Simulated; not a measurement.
# A computed series for GaAs: carrier doping

Base system: GaAs in the zinc blende structure (space group F-43m, No. 216).

```xyz
2
Lattice="0.0000 2.8297 2.8297 2.8297 0.0000 2.8297 2.8297 2.8297 0.0000" Properties=species:S:1:pos:R:3 pbc="T T T"
As     4.2446     4.2446     4.2446
Ga     0.0000     0.0000     0.0000
```

Carriers are added at fixed cell with a uniform background; the Fermi–Dirac width is that of 300 K.

Calculations: PBEsol (plane waves to 420 eV, PAW, scalar-relativistic without spin-orbit coupling), earlier PAW set.

Notes on the quantities. Fermi level from band edge: Fermi level relative to the doped band's edge (positive inside the band; to 0.05 eV).

```tsv
case	Fermi level from band edge	gap between the host's bands
undoped	–	0.42 eV
electrons 5.0×10^20 cm⁻³	+0.75 eV	0.42 eV
electrons 2.0×10^21 cm⁻³	+1.05 eV	0.42 eV
electrons 3.0×10^21 cm⁻³	+1.10 eV	0.42 eV
holes 5.0×10^20 cm⁻³	?	0.43 eV
holes 2.0×10^21 cm⁻³	+0.40 eV	0.44 eV
holes 3.0×10^21 cm⁻³	+0.55 eV	0.45 eV
```

Question: Some entries are withheld; estimate them.

Answer: 
- holes 5.0×10^20 cm⁻³, Fermi level from band edge: +0.20 eV

Carriers are added with a uniform compensating background; total energy and stress of such cells depend on the potential's zero and are not compared; many-body gap narrowing is missing at this level. No phonon test of stability was made.

The program is an electronic-structure code.
